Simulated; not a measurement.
# Pressure series in Bi2Se3

Consider Bi$_{2}$Se$_{3}$ in the Bi2Te3 type structure (space group R-3m, No. 166; a = 4.081 Å, c = 27.666 Å (hexagonal axes)).

Cell and atoms are relaxed at each pressure.

Levels (PAW): PBEsol-D3(BJ) (420 eV, without spin-orbit coupling); r2SCAN (500 eV, scalar-relativistic without spin-orbit coupling); HSE06 (420 eV, no spin-orbit coupling); PBEsol+SOC (420 eV, noncollinear with spin-orbit coupling).

Band gaps by level, all at the geometries relaxed with PBEsol-D3(BJ):

```json
[
 {"case": "base", "PBEsol-D3(BJ)": "under 0.05 eV", "r2SCAN": "0.30 eV", "HSE06": "0.43 eV", "PBEsol+SOC": "0.32 eV"},
 {"case": "P = 0.3 GPa", "PBEsol-D3(BJ)": "under 0.05 eV", "r2SCAN": "0.29 eV", "HSE06": "[?]", "PBEsol+SOC": "0.32 eV"},
 {"case": "P = 0.7 GPa", "PBEsol-D3(BJ)": "0.05 eV", "r2SCAN": "0.28 eV", "HSE06": "[?]", "PBEsol+SOC": "0.31 eV"}
]
```

### Question
Complete the table.

### Answer

- P = 0.3 GPa, HSE06: 0.41 eV
- P = 0.7 GPa, HSE06: 0.40 eV

Higher levels are single points at the geometry relaxed with the first level. The hybrid gap comes from the SCF mesh plus the semilocal run's edge points and a few special points. All gaps here are read at sampled k-points and are upper bounds: with spin-orbit coupling the band edges at 0.7 GPa lie at general points of a 9×9×9 mesh, away from Γ, so changes of 0.01 eV there are not resolved, and the tiny PBEsol-D3(BJ) gaps may close between the sampled points. Differences between runs with and without spin-orbit coupling are approximate. With Bi present, leaving out spin-orbit coupling can shift gaps and masses markedly. No symmetry-breaking start was tried, so stability is untested. Whether a small gap is open or closed can change with the level of theory.
